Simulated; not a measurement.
# What uniaxial strain ε_xx = −0.73 % does to W

Take W in the bcc (W type) structure (space group Im-3m, No. 229; a = 3.1838 Å; relaxed with 0.1 eV smearing) as the base. Axes: x, y, z lie along the cube axes.

Perturbation: uniaxial strain ε_xx = −0.73 %, all other strain components held at zero, atoms relaxed at fixed cell.

All numbers come from PBE (plane waves to 420 eV, PAW, spin-orbit coupling left out). Settings: 29×29×29 k-points, 0.1 eV Fermi–Dirac smearing.

```json
[
 {"quantity": "volume per atom", "base": "16.14 Å³", "changed": "16.02 Å³", "shift": "-0.12 Å³"},
 {"quantity": "space group", "base": "Im-3m (No. 229)", "changed": "I4/mmm (No. 139)", "shift": "–"},
 {"quantity": "shortest interatomic distance", "base": "2.757 Å", "changed": "2.751 Å", "shift": "-0.0067 Å"},
 {"quantity": "energy relative to the base (free energy F)", "base": "0 meV/atom", "changed": "+1.4 meV/atom", "shift": "+1.4 meV/atom"},
 {"quantity": "pressure (mean of the normal stresses, compression positive)", "base": "0.0 GPa", "changed": "2.3 GPa", "shift": "+2.3 GPa"},
 {"quantity": "band gap", "base": "zero", "changed": "zero", "shift": "–"},
 {"quantity": "stress (xx, yy, zz, yz, xz, xy; compression positive)", "base": "–", "changed": "(3.8, 1.5, 1.5, 0.0, 0.0, 0.0) GPa", "shift": "–"}
]
```

Cost of the whole job for the changed cell (relaxation, final SCF and bands): very roughly 40 core-seconds.

Stability against distortions was not tested. All final runs are without spin polarisation.

The program is an electronic-structure code.
